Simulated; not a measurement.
# Short convergence ladders for As (R-3m, 2 atoms in the cell)

```
CELL_PARAMETERS angstrom
      3.69877    -1.88940     0.00000
      3.69877     1.88940     0.00000
      2.73362     0.00000     3.12698
ATOMIC_POSITIONS crystal
  As 0.22700 0.22700 0.22700
  As 0.77300 0.77300 0.77300
```

Base method: PBE (plane waves, PAW).

Base settings: basis.ecutwfc = 30.9 Ry; kpoints.mp_grid.grid = 11 11 11; hamiltonian.xc = pbe; hamiltonian.pseudopotentials = {kind: paw} (the program's default PAW files); scf.occupations.method = fermi_dirac; scf.occupations.width = 0.0073 Ry.

The count of work is k-points × plane waves × bands × iterations; it is no time. Core times come from one kind of shared machine, to one figure; runs under 30 s give none.

**Zone-centre phonons against the cutoff**

In this ladder: phonons.method = dfpt.

The mesh stays at the base's, so the ladder's end is converged at best in this setting alone.

Frequencies are those of the unrelaxed cell, without the LO-TO term of polar crystals.

Only quantities that move along the ladder and can be compared are tabulated.

```tsv
basis.ecutwfc	highest zone-centre frequency (cm⁻¹)	core time / last (rough)
15.4 Ry	259.1	–
18.4 Ry	256.8	0.5
21.7 Ry	246.8	–
26.1 Ry	248.0	0.6
37.1 Ry	248.2	0.9
46.3 Ry	248.2	1
```

Coarsest basis.ecutwfc that holds the highest zone-centre frequency within 2 cm⁻¹ of the last step, with all finer ones: 21.7 Ry; the step before is off by 8.7 cm⁻¹.

**The size of a vacancy's supercell**

On As (R-3m, 4 atoms in the cell), and larger cells.

Steps: 2 x 1 x 1 supercell, one As atom taken out, nothing relaxed; 2 x 2 x 1 supercell, one As atom taken out, nothing relaxed; and so on, with the mesh thinned in proportion.

Only quantities that move along the ladder and can be compared are tabulated.

| atoms | unrelaxed vacancy energy (eV) | count of work / last | core time / last (rough) |
|---|---|---|---|
| 4 | 1.841 | 0.35 | 0.8 |
| 8 | 1.661 | 0.80 | 1 |
| 16 | 1.544 | 1.0 | 1 |

Smallest size that holds the unrelaxed vacancy energy within 0.1 eV: not settled: the last two steps still differ by 0.12 eV, over half the tolerance, so the ladder does not show it.

On the base run: the starting cell has typed, rounded lattice constants, without a prior relaxation at this level. Its lattice was rescaled by up to half a per cent.

Keys are those of the program.
